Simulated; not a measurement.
Given:

```
Si
1.0
    0.00000     2.73515     2.69413
    2.73515     0.00000     2.69413
    2.73515     2.73515     0.00000
Si
2
Direct
  0.00000   0.00000   0.00000
  0.25000   0.25000   0.25000
```

No spin polarisation.

All numbers come from PBE, PAW, 420 eV (no spin-orbit coupling). k-mesh 10×10×10 (Γ-centred); smearing 0.05 eV (Fermi–Dirac).

### Question
What smallest direct gap does the calculation give?

### Answer
2.45 eV.

### Question
What hole mass does the calculation give?

### Answer
0.17 mₑ along z, 0.26 mₑ across (at Γ).

### Question
Estimate the band gap.

### Answer
0.43 eV.

### Question
Predict the valence-band top at Γ (three highest levels, from the VBM).

### Answer
0.00, -0.10, -0.10 eV.

The cells carry an imposed strain or load. Effective masses come from finite differences of ±0.01 Å⁻¹. No phonon test of stability was made. The cell was made from Si in the diamond structure (space group Fd-3m, No. 227) by this change: uniaxial strain ε_zz = −1.50 %.
